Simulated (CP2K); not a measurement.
Worked example: self-consistent single point of Na3BrO (P4mm, 5 atoms in the cell) in CP2K.

Level of theory: PBEsol, GPW, DZVP-MOLOPT-SR-GTH basis, GTH-PBE potentials (GTH_POTENTIALS) (CP2K).

The change in words: lattice scaled by 0.98. Reference geometry:
```
Na3BrO
1.0
    4.51046     0.00000     0.00000
    0.00000     4.51046     0.00000
    0.00000     0.00000     4.51046
Na Br O
3 1 1
Direct
  0.01108   0.50000   0.50000
  0.50000   0.00000   0.50000
  0.50000   0.50000   0.00000
  0.00000   0.00000   0.00000
  0.50000   0.50000   0.50000
```

Reference input (self-consistent single point, DFT PBEsol, GPW, DZVP-MOLOPT-SR-GTH basis, GTH-PBE potentials (GTH_POTENTIALS)): CUTOFF = 950 Ry; REL_CUTOFF = 50 Ry; SMEAR/METHOD = FERMI_DIRAC; ELECTRONIC_TEMPERATURE = 232.09 K; KPOINTS/SCHEME = MONKHORST-PACK 3 3 3; XC_FUNCTIONAL = PBE:PBESOL; Na/BASIS_SET = DZVP-MOLOPT-SR-GTH-q9; Na/POTENTIAL = GTH-PBE-q9; Br/BASIS_SET = DZVP-MOLOPT-SR-GTH-q7; Br/POTENTIAL = GTH-PBE-q7; O/BASIS_SET = DZVP-MOLOPT-SR-GTH-q6; O/POTENTIAL = GTH-PBE-q6. This run's input differs from it in these lines:

```diff
@@ -66,5 +66,5 @@
     &CELL
-      A 4.51046400 0.00000000 0.00000000
-      B 0.00000000 4.51046400 0.00000000
-      C 0.00000000 0.00000000 4.51046400
+      A 4.42025500 0.00000000 0.00000000
+      B 0.00000000 4.42025500 0.00000000
+      C 0.00000000 0.00000000 4.42025500
       PERIODIC XYZ
```

Output, abridged:

```
 SCF WAVEFUNCTION OPTIMIZATION

  Step     Update method      Time    Convergence         Total energy    Change
     1 NoMix/Diag. 0.30E+00      -     1.98758380      -172.8773538076 -1.73E+02
     2 Broy./Diag. 0.30E+00      -     0.17911090      -169.4882936940  3.39E+00
     3 Broy./Diag. 0.30E+00      -     0.27341753      -171.4325039096 -1.94E+00
     4 Broy./Diag. 0.30E+00      -     0.10240446      -172.4823585027 -1.05E+00
     5 Broy./Diag. 0.30E+00      -     0.12778390      -172.2179210647  2.64E-01
     6 Broy./Diag. 0.30E+00      -     0.05327932      -172.5856630736 -3.68E-01
   [... 11 lines left out ...]
    18 Broy./Diag. 0.30E+00      -     0.00000182      -172.6214899385 -2.16E-05
    19 Broy./Diag. 0.30E+00      -     0.00000106      -172.6214944742 -4.54E-06
    20 Broy./Diag. 0.30E+00      -     0.00000108      -172.6214823204  1.22E-05
    21 Broy./Diag. 0.30E+00      -     0.00000012      -172.6214783465  3.97E-06
  *** SCF run converged in    21 steps ***

  Overlap energy of the core charge distribution:               0.00000000000000
  Self energy of the core charge distribution:               -449.99946556757442
  Core Hamiltonian energy:                                    121.18217883725544
  Hartree energy:                                             183.62270664182401
  Exchange-correlation energy:                                -27.42689825797861
  Electronic entropic energy:                                  -0.00000000000000
  Fermi energy:                                                 0.17133749136626

  Total energy:                                              -172.62147834647357
  Total energy (extrapolated to T->0):                       -172.62147834647357

   [... lines left out ...]

 STRESS| Analytical stress tensor [bar]
 STRESS|                        x                   y                   z
 STRESS|      x        4.13228126487E+04   3.25737788515E-05   3.25623706306E-05
 STRESS|      y        3.25737788515E-05   3.98773702689E+04  -1.22237888815E-05
 STRESS|      z        3.25623706306E-05  -1.22237888815E-05   3.98777259047E+04
 STRESS| 1/3 Trace                                             4.03593029408E+04
```

The run converged in 21 iterations. Against the reference run the free energy rises by 21.3 meV/atom, the pressure goes from 1.44 to 4.04 GPa, the largest force goes from 0.335 to 0.475 eV/Å (much of this rise is an artefact of the real-space grid: the forces along x don't sum to zero, and their sum changes sign between the two runs) and the gap on the mesh goes from 1.989 to 2.177 eV.

The starting cell comes from a database of computed structures (which also holds hypothetical and non-ambient phases and stackings), without a prior relaxation at this level. Its lattice was rescaled by up to half a per cent. One atom was moved a little off its site on purpose. For this run, on top of that: lattice scaled by 0.98. Values carry the incompleteness of an atom-centred basis. The potentials were made for another functional than the one used. With a pressure of about 4 GPa the cell is away from its equilibrium volume at this level.
